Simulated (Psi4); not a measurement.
Psi4 1.11, TPSS/def2-svp: B(OMe)2(NMe2) (COB(OC)N(C)C), 20 atoms. The geometry is a generated start, not checked to be a minimum at this level.

```json
{
  "task": "energy",
  "method": "tpss",
  "basis": "def2-svp",
  "memory": "3 GB",
  "maxiter": "100",
  "keys_of_the_molecule_block": "symmetry c1",
  "scf_type": "df (default)",
  "diis_max_vecs": "10 (default)",
  "e_convergence": "1e-06 (default)",
  "d_convergence": "1e-06 (default)",
  "dft_radial_points": "75 (default)",
  "dft_spherical_points": "302 (default)",
  "basis_functions": "172",
  "grid_points": "422195"
}
```

```xyz
20

B      0.1446     0.2088    -0.5040
O      0.5628     1.2289    -1.2858
C      0.8868     1.0804    -2.6515
H      0.4852     1.9428    -3.1839
H      1.9739     1.0644    -2.7591
H      0.4687     0.1605    -3.0580
O     -0.0231    -1.0213    -1.0734
C     -0.4629    -2.1582    -0.3756
H     -0.6466    -1.9345     0.6759
H     -1.3861    -2.5159    -0.8364
H      0.3011    -2.9355    -0.4538
N     -0.0923     0.4957     0.9094
C      0.8885     0.1958     1.9208
C     -1.3813     0.8769     1.4227
H      1.0274     1.0583     2.5846
H      0.5920    -0.6629     2.5439
H      1.8395    -0.0331     1.4458
H     -1.8699     0.0529     1.9686
H     -1.2831     1.7238     2.1124
H     -2.0251     1.1724     0.5975
```

With the defaults (diis = true, scf_initial_accelerator = adiis, damping_percentage = 0, diis_start = 1, level_shift = 0, level_shift_cutoff = 0.01, guess = auto, which took SAD) it converges in 10 SCF iterations. One run each on 2 threads, with these changes:…
- guess = sapgau
- diis = false, scf_initial_accelerator = none, damping_percentage = 60
- diis_start = 4
- damping_percentage = 60
- level_shift = 0.1, level_shift_cutoff = 0.001
- scf_initial_accelerator = none
- guess = core
- guess = huckel
- guess = gwh

Task: Which runs fail or end elsewhere than the default run?

Result: No convergence: diis = false, scf_initial_accelerator = none, damping_percentage = 60 (the run ends without SCF convergence in 100 iterations). The rest reach the solution of the defaults.

```json
[
 {"setting": "the defaults", "SCF iterations": "10", "end": "same solution"},
 {"setting": "level_shift = 0.1, level_shift_cutoff = 0.001", "SCF iterations": "10", "end": "same solution"},
 {"setting": "scf_initial_accelerator = none", "SCF iterations": "10", "end": "same solution"},
 {"setting": "guess = sapgau", "SCF iterations": "11", "end": "same solution"},
 {"setting": "guess = huckel", "SCF iterations": "11", "end": "same solution"},
 {"setting": "guess = gwh", "SCF iterations": "16", "end": "same solution"},
 {"setting": "guess = core", "SCF iterations": "16", "end": "same solution"},
 {"setting": "diis_start = 4", "SCF iterations": "17", "end": "same solution"},
 {"setting": "damping_percentage = 60", "SCF iterations": "67", "end": "same solution"},
 {"setting": "diis = false, scf_initial_accelerator = none, damping_percentage = 60", "SCF iterations": "100", "end": "no convergence"}
]
```
